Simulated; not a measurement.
Consider a 32-atom cell of (Si,Sn) started in the diamond structure, site fractions Si 0.625, Sn 0.375, short-range order 0.00 among the nearest mixed sites (0 is random, a negative value favours unlike neighbours), space group P1 at the end. Its start:

```
CELL_PARAMETERS angstrom
     -5.85990     5.85452     5.87915
      5.87083    -5.85452     5.89007
      5.89786     5.89248    -5.87914
ATOMIC_POSITIONS crystal
  Si 0.99936 0.24058 0.76904
  Sn 0.99903 0.50839 0.48957
  Sn 0.98605 0.72616 0.22133
  Sn 0.24821 0.02015 0.78246
  Si 0.00116 0.00729 0.00591
  Si 0.24011 0.25066 0.47111
  Si 0.22421 0.45853 0.21618
  Sn 0.51628 0.77907 0.77191
  Sn 0.26098 0.74585 0.01599
  Sn 0.53818 0.02607 0.50271
  Si 0.50089 0.26022 0.24940
  Sn 0.76351 0.49775 0.74414
  Si 0.47931 0.47531 0.00536
  Si 0.76421 0.75225 0.51691
  Si 0.73784 0.00704 0.23340
  Si 0.75178 0.25077 0.00619
  Si 0.24096 0.47286 0.99423
  Si 0.24865 0.75637 0.75949
  Sn 0.25403 0.01027 0.50322
  Si 0.52385 0.26559 0.02479
  Si 0.24804 0.23940 0.23576
  Sn 0.48474 0.48368 0.75339
  Sn 0.48150 0.71899 0.46623
  Si 0.77817 0.03075 0.02478
  Si 0.51509 0.02784 0.24020
  Si 0.77833 0.25952 0.78448
  Si 0.73518 0.49939 0.48104
  Si 0.00636 0.77049 0.99044
  Sn 0.72607 0.75162 0.24814
  Si 0.97585 0.99580 0.75911
  Sn 0.99232 0.23577 0.50771
  Si 0.99976 0.47558 0.22540
```

The mixing enthalpy is taken against the end members in the diamond type, relaxed in the same cell and mesh.

Calculation: PBE (plane waves to 420 eV, PAW). Spin–orbit coupling is left out. Its k-point mesh 3×3×3, Fermi–Dirac width 0.01 eV.

```csv
end member,weight,volume per atom (Å³),PBE gap (eV)
Si,0.625,20.46,0.61
Sn,0.375,36.76,0.00
```

**Question.** Predict the alloy's volume, bond lengths, mixing enthalpy and gap.

**Answer.** 
* **volume per atom**: 25.61 Å³
* **Si–Sn bonds (within 1.22 times the sum of covalent radii)**: 2.615 Å on average, from 2.564 to 2.746 (30)
* **Si–Si bonds (within 1.22 times the sum of covalent radii)**: 2.411 Å on average, from 2.370 to 2.503 (25)
* **Sn–Sn bonds (within 1.22 times the sum of covalent radii)**: 2.799 Å on average, from 2.784 to 2.820 (9)
* **mixing enthalpy per site of the mixed sublattice**: 127 meV
* **departure of the mean lattice parameter from Vegard's line**: -0.3 %
* **PBE gap over the mesh and listed points off it**: 0.07 eV
